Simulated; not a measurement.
**HfSi (model structure, from the WC type, P-6m2, No. 187): properties by level of theory**

| level (code) | equilibrium lattice constant a (Å) | lattice parameter c (Å) | enthalpy of formation (eV/atom) |
|---|---|---|---|
| PBE | (withheld) | 4.339 | (withheld) |
| PBEsol | 3.057 | 4.330 | -0.437 |
| PBE-D3(BJ) | (withheld) | 4.326 | -0.434 |
| r²SCAN | 3.098 | 4.316 | -0.343 |

Problem. What belongs in the gaps?

Solution. 
- PBE, equilibrium lattice constant a (Å): 3.108
- PBE, enthalpy of formation (eV/atom): -0.360
- PBE-D3(BJ), equilibrium lattice constant a (Å): 3.060

The program's density-functional and Hartree–Fock values are scalar-relativistic unless marked +SOC, with PAW data made under PBE.

Static lattice: no zero-point or thermal effects.

A model structure was made by putting elements into a prototype or built by hand; it is no filed structure, need not be a known phase, and can be a saddle point held by its symmetry.
